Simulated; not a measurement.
Response to strain in CsBr

The parent structure is CsBr in the CsCl type structure (space group Pm-3m, No. 221; a = 4.242 Å). Axes: x, y, z lie along the cube axes.

Strains are applied to the cell and any free atomic positions relax; under biaxial strain the out-of-plane vector relaxes too.

Level of theory: PBEsol/PAW, spin-orbit coupling left out.

Candidates:
(a) biaxial strain +4.18 %, plane normal [001], relaxed out of plane
(b) biaxial strain −1.75 %, plane normal [110], relaxed out of plane
(c) isotropic strain +1.36 %
(d) uniaxial strain ε_xx = +1.63 %

Base values:

```
Property    Value
--------  -------
Band gap  4.45 eV
```

Order them by band gap, highest first.

(b) biaxial strain −1.75 %, plane normal [110], relaxed out of plane (4.49 eV), (d) uniaxial strain ε_xx = +1.63 % (4.36 eV), (c) isotropic strain +1.36 % (4.30 eV), (a) biaxial strain +4.18 %, plane normal [001], relaxed out of plane (4.02 eV)

No phonon test of stability was made.
